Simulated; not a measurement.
A computed series for Ru: response to strain

Take Ru in the hcp (Mg type) structure (space group P6_3/mmc, No. 194; relaxed with 0.1 eV smearing) as the base.

```yaml
crystal:
  lattice:
    - [2.72178, 0.00000, 0.00000]
    - [-1.36089, 2.35713, 0.00000]
    - [0.00000, 0.00000, 4.29388]
  atoms:
    - { symbol: Ru, position: [0.33333, 0.66667, 0.75000] }
    - { symbol: Ru, position: [0.66667, 0.33333, 0.25000] }
```

Cartesian axes are those of the cell as printed.

Strains are applied to the cell and any free atomic positions relax; under biaxial strain the out-of-plane vector relaxes too; under stress the whole cell relaxes.

Calculations: plane-wave PAW DFT at the PBE level (unnamed code 420 eV), no spin-orbit coupling, earlier PAW set.

Notes on the quantities. pressure: mean of the normal stresses, compression positive.

```tsv
variant	shortest interatomic distance	pressure
base	2.661 Å	0.0 GPa
biaxial strain −2.62 %, plane normal [001], relaxed out of plane	2.650 Å	13.4 GPa
biaxial strain −1.87 %, plane normal [001], relaxed out of plane	2.661 Å	9.1 GPa
biaxial strain −0.55 %, plane normal [001], relaxed out of plane	2.661 Å	2.5 GPa
biaxial strain +0.54 %, plane normal [001], relaxed out of plane	2.661 Å	[?]
isotropic strain −0.73 %	2.641 Å	7.2 GPa
uniaxial strain ε_xx = +5.47 %	2.670 Å	-13.6 GPa
uniaxial strain ε_yy = +1.08 %	2.664 Å	-3.2 GPa
tensor shear ε_xy = +2.26 %	2.651 Å	0.6 GPa
uniaxial stress, 1 GPa tension along z	2.663 Å	–
```

Question: What belongs in the blanks?

Answer: 
- biaxial strain +0.54 %, plane normal [001], relaxed out of plane, pressure: -2.3 GPa

Stability under load was not tested beyond the relaxation. All final runs are without spin polarisation.
